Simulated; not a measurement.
# Band gap of stishovite (SiO2) at several levels of theory

No measured gap is used here.

```csv
level (code),value (eV),cell (Å³/atom)
LDA,___,7.76
PBE,5.62 (direct),7.76
rVV10,4.86,8.11
r²SCAN,6.58 (direct),7.76
PBE0,8.50 (direct),7.76
G0W0@PBEsol+SOC,___,7.77
```

### Question
Fill in the missing entries.

### Answer

- LDA, value (eV): 5.60 (direct)
- G0W0@PBEsol+SOC, value (eV): 8.78 ± 0.010

Computed values are for a static lattice.  A ± on a computed value is a rough bar: the spread of its extrapolation, a floor set from checks against published values, or a statistical error. rVV10: the gap is read on the k mesh or supercell of the run alone and can be too large. G0W0@PBEsol+SOC: spin–orbit coupling enters as the shift of the gap found with a semilocal functional. Values are at the measured cell (atoms relaxed with PBEsol, but for G0W0 at their measured positions); rVV10 at the level's own equilibrium cell. Cutoffs and k meshes differ between the levels. The program's density-functional and Hartree–Fock values are scalar-relativistic unless marked +SOC, with PAW data made under PBE.
